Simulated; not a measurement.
Consider interstitial Li in wurtzite ZnO, charge state +1. The step: several atoms move together, Li the farthest; the atom moves 1.91 Å along (0.67, 0.34, -0.04) of the unit cell; the moving atom starts with neighbours 2 O at 1.93, O at 1.93; Zn at 2.44, Zn at 2.45, 3 Zn at 2.46, Zn at 2.47 Å and ends with O at 1.76, O at 1.95, O at 1.96, O at 1.98; Zn at 2.06 Å. DFT values are from the program (plane-wave PAW, 420 eV unless said) in a cell of 72 host sites, spin-restricted, static, with no finite-size correction. The charge state is imposed; whether it is stable for some Fermi level was not computed. Sites that were not tried may lie lower. For the PBE band: the saddle point's order was not checked.

```tsv
Level	Forward barrier (eV)	Cost of the band or of the saddle's single point
CHGNet universal potential (has no charge state), its own band	0.57	-
PBE, one k-point at (0.125, 0.250, 0.250), band relaxed	0.66	about 22 core-minutes (a rough figure)
PBE, a 2×2×2 k-point mesh shifted by half a step along c, same geometries	0.66	very roughly 6 core-minutes
r2SCAN at 500 eV, one k-point at (0.125, 0.250, 0.250), same geometries	[?]	roughly 3 core-minutes
```

**Question.** Fill in the missing entries.

**Answer.** 
- r2SCAN at 500 eV, one k-point at (0.125, 0.250, 0.250), same geometries, Forward barrier (eV): 0.68

The program is an electronic-structure code.
